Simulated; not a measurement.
AlN under load (space group P6_3mc), PBEsol with spin-orbit coupling, rigid bands. Condition of this run: uniaxial stress zz = -1 GPa (compression positive) (the target of the relaxation). Band gap 4.10 eV, N_c = 4.32e18 cm⁻³ and N_v = 6.28e19 cm⁻³ at 300 K, conductivity masses along z (a = (3.11, 0.00, 0.00) Å; b = (-1.56, 2.69, 0.00) Å; c = (0.00, 0.00, 5.00) Å) of 0.295 mₑ (electrons) and 0.434 mₑ (holes). Take k_BT = 0.02585 eV.

What thermal injection velocity √(2k_BT/πm) limits a ballistic channel along the direction named?

9.91e6 cm/s for electrons and 8.17e6 cm/s for holes, a ratio of √(m_h/m_e) = 1.21, for dilute carriers.

Find the intrinsic carrier density and the intrinsic Fermi level.

n_i = √(N_c N_v) exp(−E_g/2k_BT) = 1.65e19 × exp(−79.30) = 6.0e-16 cm⁻³. The level lies (k_BT/2) ln(N_v/N_c) = 35 meV from mid-gap (positive towards the conduction band). Each 0.1 eV added to the gap lowers n_i by a factor of 6.9.

A film of it is 2 nm thick, with its normal along the direction named. Estimate the confinement energies in an infinite well.

ħ²π²/(2m t²) = 0.376 eV·nm²/(m/mₑ × t²) gives 319 meV for electrons and 217 meV for holes, so the gap would widen to about 4.64 eV. Finite barriers and nonparabolic bands lower this, and with several valleys or bands the heaviest mass along the normal sets the lowest level, not this average.

Rigid bands with the computed gap; masses take one relaxation time for all states.
